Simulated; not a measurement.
**A computed series for AlN: response to strain**

Start from AlN in the zinc blende structure (space group F-43m, No. 216; a = 4.403 Å). Axes: x, y, z lie along the cube axes.

Strains are applied to the cell and any free atomic positions relax; under biaxial strain the out-of-plane vector relaxes too.

Level of theory: PBE, PAW, 420 eV (no spin-orbit coupling).

Notes on the quantities. energy relative to the base: free energy F.

```csv
"biaxial strain, plane normal [111], relaxed out of plane (%)",energy relative to the base (meV/atom)
0,0.0
0.42,0.6
0.83,2.1
1.25,4.8
1.67,8.6
2.08,?
2.5,18.8
```

Question: Fit ΔE = Aε² + Bε³ (ε in %) to the rows shown and predict the withheld row.

Answer: Least squares on the printed values gives A = 3.18 and B = -0.068 meV/atom (largest residual 0.1 meV/atom); this predicts 13.1 meV/atom, and the run gives 13.2 meV/atom, in agreement.

Whether these cells are dynamically stable was not tested. This is not the structure that AlN has at room temperature and ambient pressure.
